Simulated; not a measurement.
Levels about the gap of amorphous Se₆₄ (64 atoms in a cell of 1897 Å³, 4.43 g/cm³; zone centre alone, so wide bands show as single levels with stretches between that a denser mesh fills), at the geometry that PBE relaxed, where it gives 1.7 GPa on a denser mesh. The participation number counts the atoms over which a state spreads; weights are charges in smoothed Voronoi cells. The levels come from a single point, so bond lengths are those of that geometry. Method of the levels: PBE, scalar-relativistic without spin-orbit coupling, PAW (unnamed code default set, large-core Se). Sampling: the zone centre alone; Fermi-Dirac width 0.05 eV; no spin polarisation.

A CHGNet melt-quench gave the starting glass, which DFT then relaxed. The hot cell started wider than the set density and was brought back towards it in steps. It is the lowest in DFT energy of 4 quenches. It is a model cell: composition and starting density were chosen by hand, and all elements were melted together. No dispersion term was used. A short ab initio anneal came between quench and relaxation. Its density ended at the set value, 4.43 g/cm³. The quench (nominally 18 K/ps over its main leg) was far faster than any real one, so the model tends to hold more defects than a real film. A cell of this size samples the disorder only roughly. The volume was held where the preparation left it, at a PBE pressure of 1.7 GPa. Stress components on the final sampling reach 2.0 GPa.

| E - E(highest filled), eV | filling | participation number | largest on | weight Se |
|---|---|---|---|---|
| -0.37 | filled | 21.4 | Se, 2 neighbours | 1.00 |
| -0.34 | filled | 34.2 | Se, 2 neighbours | 1.00 |
| -0.25 | filled | 14.0 | Se, 2 neighbours | 1.00 |
| -0.19 | filled | 37.2 | Se, 2 neighbours | 1.00 |
| -0.14 | filled | 18.3 | Se, 2 neighbours | 1.00 |
| -0.06 | filled | 21.0 | Se, 2 neighbours | 1.00 |
| 0.00 | filled | 21.7 | Se, 2 neighbours | 1.00 |
| 0.84 | empty | 28.0 | Se, 2 neighbours | 1.00 |
| 0.92 | empty | 23.4 | Se, 2 neighbours | 1.00 |
| 1.00 | empty | 31.7 | Se, 2 neighbours | 1.00 |
| 1.06 | empty | 35.2 | Se, 2 neighbours | 1.00 |
| 1.20 | empty | 38.8 | Se, 2 neighbours | 1.00 |
| 1.28 | empty | 39.9 | Se, 2 neighbours | 1.00 |
| 1.30 | empty | 41.8 | Se, 2 neighbours | 1.00 |

Most localised among these is the filled level at -0.25 eV, on a Se atom, which has 2 neighbours (Se 2.37 Å, Se 2.41 Å).
